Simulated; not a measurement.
## LiI with two functionals

The reference is LiI in the rock salt structure (space group Fm-3m, No. 225; a = 6.019 Å).

(Cell as relaxed with PBE.)

Levels (PAW): PBE (420 eV, no spin-orbit coupling); r2SCAN (500 eV, scalar-relativistic without spin-orbit coupling).

Each level relaxes its own structure.

| quantity | PBE | r2SCAN |
|---|---|---|
| volume per atom | 27.26 Å³ | 27.25 Å³ |
| lattice parameter a | 6.019 Å | 6.018 Å |
| band gap | 4.25 eV | 5.00 eV |
| gap character | indirect, K–Γ (79 % along) → Γ | indirect, K–Γ (79 % along) → X |
| electron mass | 0.29 mₑ | 0.81 mₑ along k, 0.46 mₑ across |

PBE's band gap lies 0.757 eV below r2SCAN's; they disagree on the gap character. Neither level is exact; r2SCAN is the comparison here, not a measurement.

With I present, leaving out spin-orbit coupling can change the band edges. Effective masses come from finite differences of ±0.01 Å⁻¹. Along k means along the line from Γ to the band edge. Whether these cells are dynamically stable was not tested.
